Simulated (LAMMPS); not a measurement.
Symmetric tilt boundaries about [001] in Ni (fcc) at 0 K, each the lowest of many starting structures.

Computed with classical force field (static), pair style eam/alloy, file NiAlH_jea.eam.alloy, run in LAMMPS.

```json
[
 {"rotation (°)": "67.4", "energy": "1.02 J/m²", "Σ": "13", "excess volume": "0.35 Å", "plane": "(320)"},
 {"rotation (°)": "70", "energy": "0.995 J/m²", "Σ": "149", "excess volume": "0.34 Å", "plane": "(10 7 0)"},
 {"rotation (°)": "71.1", "energy": "0.962 J/m²", "Σ": "37", "excess volume": "0.35 Å", "plane": "(750)"},
 {"rotation (°)": "73.7", "energy": "0.893 J/m²", "Σ": "25", "excess volume": "0.32 Å", "plane": "(430)"},
 {"rotation (°)": "77.3", "energy": "0.769 J/m²", "Σ": "41", "excess volume": "0.29 Å", "plane": "(540)"},
 {"rotation (°)": "78.6", "energy": "0.738 J/m²", "Σ": "101", "excess volume": "0.28 Å", "plane": "(11 9 0)"},
 {"rotation (°)": "79.6", "energy": "0.687 J/m²", "Σ": "61", "excess volume": "0.26 Å", "plane": "(650)"}
]
```

Caution (rows 77.3; 78.6; 79.6): the lowest energy was reached by under three starts, so a lower structure may have been missed.
